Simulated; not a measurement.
Base system: InP in the zinc blende structure (space group F-43m, No. 216; a = 5.907 Å). Axes: x, y, z lie along the cube axes.

Levels (PAW, earlier PAW set): r2SCAN (500 eV, no spin-orbit coupling); HSE06 (420 eV, no spin-orbit coupling).

Its gap is 1.02 eV with r2SCAN and 1.35 eV with HSE06.

Now apply this change: biaxial strain +0.48 %, plane normal [111], relaxed out of plane (Cartesian); in-plane vectors clamped, the third vector and the atoms free.

With r2SCAN the gap becomes 0.95 eV.

Q: If the HSE06 correction stayed the same, what would the HSE06 gap be, and what does the HSE06 run give?

A: A rigid correction of +0.33 eV gives 1.28 eV. The HSE06 run gives 1.27 eV, so the two effects roughly add.

Single points use the geometry relaxed with r2SCAN. No phonon test of stability was made.
